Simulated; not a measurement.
The gap is the functional's own. No spin-orbit coupling. Mid-gap values are interpolated on the energy grid.

A. MoSe$_{2}$ (P6_3/mmc, 6 atoms a cell, 20.0 Å³ an atom, 3 GPa at this level), along the normal of (110)
B. AlN (F-43m, zinc blende, 2 atoms a cell, 10.4 Å³ an atom), along the normal of (001)
C. BN (F-43m, zinc blende, 2 atoms a cell, 6.0 Å³ an atom, -5 GPa at this level), along the normal of (111)

Question: Order them by mid-gap decay constant of the slowest evanescent state (lowest first) at the level r2SCAN run with an electronic-structure code.

Answer: A (0.21 1/Å), B (0.30 1/Å), C (0.34 1/Å)
